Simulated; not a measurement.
Response to strain in hypothetical rock salt GaAs

Start from GaAs in the rock salt structure (space group Fm-3m, No. 225; a = 5.394 Å; a hypothetical phase, not in the database extracts checked; relaxed with 0.1 eV smearing). Axes: x, y, z lie along the cube axes.

Strains are applied to the cell and any free atomic positions relax.

All numbers come from an electronic-structure code, PBE, PAW, cutoff 420 eV, scalar-relativistic without spin-orbit coupling, earlier PAW set.

Candidates:
(a) uniaxial strain ε_xx = −1.26 %
(b) isotropic strain +2.67 %
(c) uniaxial strain ε_zz = −0.56 %
(d) isotropic strain +5.47 %

Notes on the quantities. energy relative to the base: free energy F.

### Question
Order them by energy relative to the base, highest first.

### Answer
(d) isotropic strain +5.47 % (+95 meV/atom), (b) isotropic strain +2.67 % (+25 meV/atom), (a) uniaxial strain ε_xx = −1.26 % (+1.4 meV/atom), (c) uniaxial strain ε_zz = −0.56 % (+0.3 meV/atom)

No phonon test of stability was made. All final runs are without spin polarisation.
